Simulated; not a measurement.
What biaxial strain −1.50 %, plane normal [111], relaxed out of plane does to KTaO3

Take KTaO3 in the cubic perovskite structure (space group Pm-3m, No. 221; a = 3.985 Å) as the base. Axes: x, y, z lie along the cube axes.

Modification: biaxial strain −1.50 %, plane normal [111], relaxed out of plane (Cartesian); in-plane vectors clamped, the third vector and the atoms free.

Calculations: plane-wave PAW DFT at the PBEsol level (unnamed code 420 eV), no spin-orbit coupling. Γ-centred 8×8×8 mesh, Fermi–Dirac width 0.05 eV.

The volume per atom shrinks by 0.22 Å³ (12.66 Å³ → 12.44 Å³) and the space group changes from Pm-3m (No. 221) to R-3m (No. 166). The energy goes up by 6.6 meV/atom and the pressure (mean of the normal stresses, compression positive) goes from zero to 37.2 kbar. The band gap stays essentially unchanged (2.14 eV against 2.13 eV) and the gap character comes out as indirect, T → Γ. The smallest direct gap drops by 0.054 eV (2.75 eV → 2.69 eV) and the out-of-plane strain is +1.26 %. The ratio −ε⊥/ε∥ is 0.84 and the mean in-plane stress (compression positive) comes out as +5.6 GPa.

Final structure (turned so that z lies along the plane normal):

```
KTaO3
1.0
    5.55152     0.00000     0.00000
    2.77576     4.80776     0.00000
    2.77576    -1.60259     2.32986
K Ta O
1 1 3
Direct
  0.00000   0.00000   0.00000
  0.00000   0.50000   0.50000
  0.50000   0.00000   0.00000
  0.00000   0.50000   0.00000
  0.50000   0.50000   0.00000
```

Spin-orbit coupling, missing from the scalar runs, can matter with Ta. Whether these cells are dynamically stable was not tested. Labels are those of the standard path for the cell's own space group.
